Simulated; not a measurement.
# (HgSe)2/(AgI)10 zinc blende (110) superlattice on AgI (AgI held in this type, which need not be the stable form)

A (110) superlattice of 2 layers of HgSe and 10 of AgI (both in the zinc blende type), in-plane lattice that of AgI; the cell holds Hg2Se2Ag10I10 (AgI held in this type, which need not be the stable form).

Values marked by level come from PBE (plane waves to 420 eV, PAW); HSE06 (plane waves to 420 eV, PAW). Geometries and values that name no level are of the first. No spin–orbit coupling; with elements this heavy it can move edges by tenths of an eV. Its k-point mesh 7×5×1, Fermi–Dirac width 0.01 eV. HSE06 ran on meshes of its own (4×3×1); its edges and gaps are taken over the mesh and over extra points off it, mostly where PBE has its edges.

```
Property                                                                                Result
-----------------------------------------------------------------------  ---------------------
period                                                                                 27.67 Å
in-plane lattice vector                                                                4.686 Å
strain of bulk HgSe held on this lattice, in plane and along the normal  +5.86 %, then -4.57 %
PBE gap of the superlattice over the mesh and listed points off it                     0.28 eV
HSE06 gap of the superlattice over the mesh and listed points off it                   1.00 eV
```

```
CELL_PARAMETERS angstrom
      4.68640     0.00000     0.00000
      0.00000     6.62737     0.00000
      0.00000     0.00000    27.66963
ATOMIC_POSITIONS crystal
  Hg 0.00000 0.04430 0.01379
  Se 0.50000 0.24819 0.99756
  Hg 0.50000 0.54430 0.06304
  Se 0.00000 0.74819 0.07927
  Ag 0.00000 0.99174 0.15607
  I  0.50000 0.24713 0.15675
  Ag 0.50000 0.49426 0.24154
  I  0.00000 0.74569 0.24216
  Ag 0.00000 0.99617 0.32672
  I  0.50000 0.24635 0.32664
  Ag 0.50000 0.49649 0.41131
  I  0.00000 0.74640 0.41146
  Ag 0.00000 0.99669 0.49609
  I  0.50000 0.24660 0.49604
  Ag 0.50000 0.49669 0.58074
  I  0.00000 0.74660 0.58080
  Ag 0.00000 0.99649 0.66552
  I  0.50000 0.24640 0.66538
  Ag 0.50000 0.49617 0.75011
  I  0.00000 0.74635 0.75019
  Ag 0.00000 0.99426 0.83529
  I  0.50000 0.24569 0.83467
  Ag 0.50000 0.49174 0.92077
  I  0.00000 0.74713 0.92008
```
